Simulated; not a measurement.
## A computed series for Mg2Ge: response to strain

Start from Mg2Ge in the anti-fluorite structure (space group Fm-3m, No. 225; a = 6.421 Å).

Strains are applied to the cell and any free atomic positions relax.

Level of theory: plane-wave PAW DFT at the PBE level (unnamed code 420 eV), no spin-orbit coupling, earlier PAW set.

Notes on the quantities. energy relative to the base: free energy F.

```json
[
 {"isotropic strain (%)": "-5.76", "energy relative to the base (meV/atom)": "123.0"},
 {"isotropic strain (%)": "-3.12", "energy relative to the base (meV/atom)": "?"},
 {"isotropic strain (%)": "-1.25", "energy relative to the base (meV/atom)": "5.0"},
 {"isotropic strain (%)": "-0.76", "energy relative to the base (meV/atom)": "1.8"},
 {"isotropic strain (%)": "0", "energy relative to the base (meV/atom)": "0.0"}
]
```

Question: Fit ΔE = Aε² + Bε³ (ε in %) to the rows shown and predict the withheld row.

Answer: Least squares on the printed values gives A = 3.05 and B = -0.11 meV/atom (largest residual 0.0 meV/atom); this predicts 33.2 meV/atom, and the run gives 33.1 meV/atom, in agreement.

A case with no gap was solved on a k-mesh chosen for an insulator, which is coarse for it. Stability against distortions was not tested. All final runs are without spin polarisation.
